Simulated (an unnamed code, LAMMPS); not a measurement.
## Ge sphere of 281 atoms, radius 1.10 nm, coherent in Si, 6x6x6 cubic cells at the host's lattice parameter

Cell 32.82 × 32.82 × 32.82 Å, Si1447Ge281, 1728 atoms. Prepared with LAMMPS with Tersoff's 1989 multicomponent potential (SiCGe.tersoff): minimisation. 

That structure was relaxed on with PBE, support functions at accuracy medium on the grid of 370 eV run with the unnamed code. Basis: localised support functions (accuracy medium) on a full density matrix. k-points: zone centre alone; occupations: Fermi-Dirac, 0.010 eV; spin polarisation not allowed. Spin-orbit coupling is left out.

**Question.** What does DFT change in the classical structure?

**Answer.** The energy falls by 0.8 meV an atom over 3 steps; atoms move by 0.011 Å root mean square, 0.03 Å at most.
```
quantity                                                     classical minimum  after DFT steps
-----------------------------------------------------------  -----------------  ---------------
4-fold atoms (%)                                                         100.0            100.0
spread of bond angles (°)                                                  1.0              1.1
```
